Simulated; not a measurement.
# Quick settings and what they miss: Ag₂F₃ (R-3c, 10 atoms in the cell)

Self-consistent single point.

```
CELL_PARAMETERS angstrom
      2.80858     1.62154     5.20249
     -2.80858     1.62154     5.20249
      0.00000    -3.24307     5.20249
ATOMIC_POSITIONS crystal
  Ag 0.84749 0.84749 0.84749
  Ag 0.15251 0.15251 0.15251
  Ag 0.65251 0.65251 0.65251
  Ag 0.34749 0.34749 0.34749
  F  0.55864 0.25000 0.94136
  F  0.44135 0.75000 0.05865
  F  0.94136 0.55864 0.25000
  F  0.05865 0.44135 0.75000
  F  0.25000 0.94136 0.55864
  F  0.75000 0.05865 0.44135
```
Moments meant for the start (each program seeds them in its own way; μB, in the order of the atoms Ag Ag Ag Ag F F F F F F): 1.0 1.0 1.0 1.0 0.0 0.0 0.0 0.0 0.0 0.0.

Computed with PBEsol, PAW files made with PBE (plane waves).

Base settings: basis.ecutwfc = 420 eV; kpoints.mp_grid.grid = 5 5 5; hamiltonian.xc = pbesol; hamiltonian.pseudopotentials = {kind: paw} (the program's default PAW files); magnetization.spin_polarized = true; scf.occupations.method = methfessel_paxton; scf.occupations.width = 0.2 eV.

Tight run (finer mesh or higher cutoff; not a proven limit): basis.ecutwfc: 420 eV → 590 eV; kpoints.mp_grid.grid: 5 5 5 → 7 7 7; scf.convergence.dr2_threshold: default (1e-07 eV) → 1e-09 eV. It gave Fermi level (on the code's own zero) 7.79 eV; pressure 5.71 GPa; largest force (vector length) 0.094 eV/Å; size of the cell's spin moment 1.78 μB.

Quick runs, as changes from the base:
- A: the base itself
- B: basis.ecutwfc: 420 eV → 335 eV; kpoints.mp_grid.grid: 5 5 5 → 2 2 2; hamiltonian.xc: pbesol → lda; scf.occupations.method: methfessel_paxton → fermi_dirac; scf.occupations.width: 0.2 eV → 0.136 eV [LDA (PW92)]
- C: basis.ecutwfc: 420 eV → 295 eV; kpoints.mp_grid.grid: 5 5 5 → 4 4 4; scf.occupations.method: methfessel_paxton → fermi_dirac; scf.occupations.width: 0.2 eV → 0.272 eV

Energies are extrapolated to zero smearing width, which holds to low order in the width alone.

Dashes: energy of B, another energy zero.

† marks runs with another functional, U, potentials or spin treatment: their distance from the tight run is not a convergence error alone.

The count of work is k-points × plane waves × bands × iterations; it is no time. 

Pressures in the table are the program's without its Pulay estimate, at a fixed set of plane waves; the tight run's value above holds the estimate.

The starting cell comes from a database of computed structures (which also holds hypothetical and non-ambient phases and stackings), without a prior relaxation at this level. Its lattice was rescaled by a random factor within 2.5 % of one. The base and tight runs end ferromagnetic, while B and C lose their moments and end non-magnetic, so their distances from the tight run also hold this change of state. Other magnetic orders were not searched systematically. In the base run, with a pressure of about 6 GPa the cell is away from its equilibrium volume at this level. The run gives no clean gap (levels at the Fermi energy touch, overlap or are partly filled at this smearing), which alone does not show that the compound is a metal.

| run | energy less tight (meV/atom) | pressure less tight (GPa) | largest miss in a force vector (eV/Å) | size of the net moment less tight (μB/atom) | count of work / tight |
|---|---|---|---|---|---|
| A | 2.9 | -0.32 | 0.001 | 0.00 | 0.24 |
| B† | – | -14.18 | 0.070 | -0.18 | 0.037 |
| C | 340.6 | -27.62 | 0.120 | -0.18 | 0.11 |

Among the runs at the tight run's level, the energy misses run from 2.9 to 340.6 meV/atom, the larger one (C) in the non-magnetic state.

Left out of this page: 3 runs of the series outside the window shown, repeating another row's setting, or not comparable.

Keys are those of the program.
